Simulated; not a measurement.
**Worked sum: energy of configuration A over configuration B**

We look at the energy of configuration A over configuration B. The value is E(A) − E(B).

A: a layer of C (graphite, P6₃/mmc), 74 atoms, rectangular cell of 14.79 × 12.81 Å (189.4 Å²), symmetry Pmm2 within 0.02 Å, 2.0 Å thick under 17 Å of vacuum, in-plane vectors held at the crystal's; planes from bottom to top: C70 | C2 | H2, its two faces unlike (dipole correction applied); added, foreign or displaced atoms, above the top plane: C2H2 (two C of the sheet itself, lifted, with one H on each) bound through C to 2 C at 1.51 Å; spin state with PBE: run without spin.

B: a layer of C (graphite, P6₃/mmc), 74 atoms, rectangular cell of 14.79 × 12.81 Å (189.4 Å²), symmetry Pmm2 within 0.02 Å, 3.2 Å thick under 17 Å of vacuum, in-plane vectors held at the crystal's; planes from bottom to top: C72 | H2; added, foreign or displaced atoms, above the top plane: an H2 molecule with no bond to the solid, its nearest contact H···C 3.27 Å; spin state with PBE: run without spin.

Setting: static, neutral cells (PAW) whose structures rest at the PBE+D3(BJ) level. The program runs with its default PAW set. Other levels take these structures. The lattices are those relaxed with PBE+D3(BJ), so at other levels the solids can be strained. Larger cells are relaxed from a start prepared with the learned potential CHGNet, on a coarser mesh till forces fall under 0.03 eV/Å, which some starts already meet. A dispersion term (D3(BJ), or D4 for r2SCAN) was computed beside these levels and is taken off wherever the name lacks it. The PAW files were made for PBE and serve at the other functionals too. Space groups of crystals are read within 0.01 Å. Cell A has symmetry Pmm2 within 0.02 Å and got no random move, so less symmetric positions, which may lie lower, weren't tried. Cell B has symmetry Pmm2 within 0.02 Å and got no random move, so less symmetric positions, which may lie lower, weren't tried.

Total energies of the cells in eV, at zero smearing width. They compare only within one column; the weights balance every element.

```json
[
 {"cell": "A: C(0001) layer with C2H2", "atoms": "74", "weight": "+1", "r2SCAN": "-18148.63235"},
 {"cell": "B: C(0001) layer with an H2 molecule", "atoms": "74", "weight": "−1", "r2SCAN": "-18150.36168"}
]
```

r2SCAN: (-18148.63235) − (-18150.36168) = 1.729 eV.
